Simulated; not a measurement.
Input:

```
CELL_PARAMETERS angstrom
      0.00000     3.07976     3.11275
      3.11275     0.00000     3.11275
      3.11275     3.07976     0.00000
ATOMIC_POSITIONS crystal
  Sb 0.75000 0.75000 0.75000
  Al 0.00000 0.00000 0.00000
```

A single point on AlSb with a change (uniaxial strain ε_yy = −1.06 %), its geometry relaxed with PBE.

The values are results of plane-wave PAW DFT at the HSE06 level (unnamed code 420 eV), spin-orbit coupling included, not measurements. Settings: 6×6×6 k-points, 0.01 eV Fermi–Dirac smearing.

### Question
What band gap does the calculation give?

### Answer
1.50 eV.

### Question
What is the computed valence-band top at Γ (three highest Kramers pairs, from the VBM)?

### Answer
0.00, -0.04, -0.74 eV.

Single points use the geometry relaxed with PBE. HSE06 gaps are upper bounds (no full band path). No phonon test of stability was made. The cell was made from AlSb in the zinc blende structure (space group F-43m, No. 216) by this change: uniaxial strain ε_yy = −1.06 %.
